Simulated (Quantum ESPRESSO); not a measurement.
Input and output of a zone-centre phonon calculation for CaGe2Ru2 (I4/mmm, 5 atoms in the cell) (Quantum ESPRESSO).

Method of the run: LDA (PZ), GBRV 1.5 ultrasoft (LDA) pseudopotentials (plane waves; Quantum ESPRESSO).

```xyz
5
Lattice="2.1370 -2.1370 4.9993 2.1370 2.1370 4.9993 -2.1370 -2.1370 4.9993" Properties=species:S:1:pos:R:3 pbc="T T T"
Ca     0.0000     0.0000     0.0000
Ge     0.0000     0.0000     3.6622
Ge     0.0000     0.0000     6.3365
Ru    -2.1370     0.0000     2.4997
Ru     0.0000     2.1370     2.4997
```

Reference input (self-consistent single point, DFT, LDA (PZ), plane waves, GBRV 1.5 ultrasoft (LDA) pseudopotentials): ecutwfc = 50 Ry; ecutrho = 400 Ry; occupations = smearing; smearing = gaussian; degauss = 0.0073499 Ry; potentials = {Ca: ca_lda_v1.uspp.F.UPF, Ge: ge_lda_v1.4.uspp.F.UPF, Ru: ru_lda_v1.2.uspp.F.UPF}; K_POINTS = automatic 5 5 5 0 0 0; conv_thr = 1e-10 Ry. This run's input differs from it in these lines:

```diff
@@ -15,4 +15,4 @@
   ntyp = 3
-  ecutwfc = 50
-  ecutrho = 400
+  ecutwfc = 25
+  ecutrho = 200
   occupations = 'smearing'
```

Step 2 (ph.x):

```fortran
phonons at the zone centre
&inputph
  prefix = 'pwscf'
  outdir = './work'
  tr2_ph = 1.0d-14
  fildyn = 'dyn.G'
/
0.0 0.0 0.0
```

Step 3 (dynmat.x):

```fortran
&input
  fildyn = 'dyn.G'
  asr = 'simple'
/
```

Log, with long lists cut:

Output of step 1:

```
     Self-consistent Calculation

     iteration #  1     ecut=    25.00 Ry     beta= 0.70

---- Real-time Memory Report at c_bands before calling an iterative solver
           143 MiB given to the printing process from OS
            46 MiB allocation reported by mallinfo(arena+hblkhd)
------------------

     negative rho (up, down):  1.431E-01 0.000E+00

     total energy              =    -889.16759403 Ry
     estimated scf accuracy    <       1.51966986 Ry

     iteration #  2     ecut=    25.00 Ry     beta= 0.70

---- Real-time Memory Report at c_bands before calling an iterative solver
   [... lines left out ...]
           168 MiB given to the printing process from OS
            57 MiB allocation reported by mallinfo(arena+hblkhd)
------------------

     negative rho (up, down):  1.448E-01 0.000E+00

     total energy              =    -889.72236172 Ry
     estimated scf accuracy    <          3.4E-10 Ry

     iteration # 11     ecut=    25.00 Ry     beta= 0.70

---- Real-time Memory Report at c_bands before calling an iterative solver
           168 MiB given to the printing process from OS
            57 MiB allocation reported by mallinfo(arena+hblkhd)
------------------

     negative rho (up, down):  1.448E-01 0.000E+00
     End of self-consistent calculation

     the Fermi energy is    13.2473 ev

!    total energy              =    -889.72236172 Ry
     estimated scf accuracy    <          6.6E-12 Ry
     smearing contrib. (-TS)   =      -0.00088967 Ry
     internal energy E=F+TS    =    -889.72147205 Ry

     convergence has been achieved in  11 iterations

     negative rho (up, down):  1.448E-01 0.000E+00

     Forces acting on atoms (cartesian axes, Ry/au):

     atom    1 type  1   force =    -0.00000000    0.00000000    0.00000000
     atom    2 type  2   force =     0.00000000    0.00000000   -0.00997043
     atom    3 type  2   force =     0.00000000    0.00000000    0.00997043
     atom    4 type  3   force =     0.00000000    0.00000000    0.00000000
     atom    5 type  3   force =     0.00000000    0.00000000   -0.00000000

     Total force =     0.014100     Total SCF correction =     0.000005

     negative rho (up, down):  1.448E-01 0.000E+00
          total   stress  (Ry/bohr**3)                   (kbar)     P=     -723.79
  -0.00492117   0.00000000   0.00000000         -723.93        0.00        0.00
   0.00000000  -0.00492117  -0.00000000            0.00     -723.93       -0.00
   0.00000000  -0.00000000  -0.00491829            0.00       -0.00     -723.51

   JOB DONE.
```

Output of step 2:

```
     Reading xml data from directory:

     ./work/pwscf.save/

     G-vector sticks info
     --------------------
     sticks:   dense  smooth     PW     G-vecs:    dense   smooth      PW
     Sum        1313     657    209                29367    10387    1833

     negative rho (up, down):  1.448E-01 0.000E+00
     Reading collected, re-writing distributed wavefunctions in ./work/

     Number and degeneracy of irreps per q-point
       N         xq(1)         xq(2)         xq(3)   N irreps
       1   0.000000000   0.000000000   0.000000000      10
        1   1   2   2   1   1   1   2   2   2

     Calculation of q =    0.0000000   0.0000000   0.0000000

     phonons at the zone centre

     bravais-lattice index     =            7
   [... lines left out ...]

     Representation     3      2 modes -  To be done

     Representation     4      2 modes -  To be done

     Representation     5      1 modes -  To be done

     Representation     6      1 modes -  To be done

     Representation     7      1 modes -  To be done

     Representation     8      2 modes -  To be done

     Representation     9      2 modes -  To be done

     Representation    10      2 modes -  To be done

     Alpha used in Ewald sum =   1.8000

     negative rho (up, down):  1.448E-01 0.000E+00
     Representation #   1 mode #   1

     Self-consistent Calculation

      iter #   1   av.it.:   9.2
      thresh= 1.000E-02 alpha_mix =  0.700 |ddv_scf|^2 =  8.632E-05

      iter #   2   av.it.:  16.6
      thresh= 9.291E-04 alpha_mix =  0.700 |ddv_scf|^2 =  6.936E-04

   [... 5 blocks of this kind left out ...]

      iter #   8   av.it.:  15.9
      thresh= 1.214E-07 alpha_mix =  0.700 |ddv_scf|^2 =  8.651E-15
     End of self-consistent calculation

     Convergence has been achieved

     Representation #   2 mode #   2

     Self-consistent Calculation

      iter #   1   av.it.:   8.8
      thresh= 1.000E-02 alpha_mix =  0.700 |ddv_scf|^2 =  1.482E-05

      iter #   2   av.it.:  16.0
      thresh= 3.850E-04 alpha_mix =  0.700 |ddv_scf|^2 =  6.201E-06

   [... 3 blocks of this kind left out ...]

      iter #   6   av.it.:  16.9
      thresh= 8.491E-08 alpha_mix =  0.700 |ddv_scf|^2 =  7.293E-15

     End of self-consistent calculation

     Convergence has been achieved

   [... 7 blocks of this kind left out ...]

     Representation #  10 modes #  14  15

     Self-consistent Calculation

      iter #   1   av.it.:   9.0
      thresh= 1.000E-02 alpha_mix =  0.700 |ddv_scf|^2 =  1.777E-06

      iter #   2   av.it.:  19.6
   [... lines left out ...]
     freq (   4-   5) =        126.9  [cm-1]   --> E_u  X_5' M_5'  I
     freq (   6-   6) =        127.9  [cm-1]   --> A_2u X_4' M_4'  I
     freq (   7-   8) =        129.1  [cm-1]   --> E_g  X_5  M_5   R
     freq (   9-   9) =        161.5  [cm-1]   --> B_1g X_2  M_2   R
     freq (  10-  10) =        199.3  [cm-1]   --> A_1g X_1  M_1   R
     freq (  11-  11) =        233.3  [cm-1]   --> A_2u X_4' M_4'  I
     freq (  12-  13) =        257.8  [cm-1]   --> E_u  X_5' M_5'  I
     freq (  14-  15) =        276.6  [cm-1]   --> E_g  X_5  M_5   R
   JOB DONE.
```

Output of step 3:

```
     diagonalizing the dynamical matrix ...

 q =      0.00000000     0.00000000     0.00000000
 **************************************************************************
     freq (    1) =      -0.000000 [THz] =      -0.000006 [cm-1]
 (  0.005398   0.000000     0.000971   0.000000     0.447180   0.000000   )
 (  0.005398   0.000000     0.000971   0.000000     0.447180   0.000000   )
 (  0.005398   0.000000     0.000971   0.000000     0.447180   0.000000   )
 (  0.005398   0.000000     0.000971   0.000000     0.447180   0.000000   )
 (  0.005398   0.000000     0.000971   0.000000     0.447180   0.000000   )
     freq (    2) =      -0.000000 [THz] =      -0.000003 [cm-1]
 (  0.111903   0.000000     0.432981   0.000000    -0.002291   0.000000   )
   [... lines left out ...]
     freq (   15) =       8.360065 [THz] =     278.861764 [cm-1]
 (  0.000000   0.000000     0.000000   0.000000     0.000000   0.000000   )
 (  0.525370   0.000000     0.033723   0.000000     0.000000   0.000000   )
 ( -0.525370   0.000000    -0.033723   0.000000    -0.000000   0.000000   )
 ( -0.471100   0.000000     0.030240   0.000000    -0.000000   0.000000   )
 (  0.471100   0.000000    -0.030240   0.000000     0.000000   0.000000   )
 **************************************************************************
```

The run converged in 11 iterations. 

Summary of the result:
- Free energy E − TS = -12105.2894 eV
- Fermi level (on the code's own zero) = 13.25 eV
- Pressure = -72.38 GPa (an artefact of the low cutoff: the same cell gives -7.03 GPa at 50 Ry)
- Largest force (vector length) = 0.256 eV/Å
- Zone-centre frequencies (cm⁻¹; negative means imaginary) = 0, 0, 0, 127, 127, 129, 134, 134, 162, 201, 234, 261, 261, 279, 279

The cutoff of 25 Ry is too low for a converged result, so the frequencies are rough too. The three zeros are imposed by the acoustic sum rule; before it, these modes came out at -33, -33 and -16 cm⁻¹.

The starting cell comes from a database of computed structures (which also holds hypothetical and non-ambient phases and stackings), without a prior relaxation at this level. Its lattice was rescaled by up to half a per cent. Spin polarisation is off.
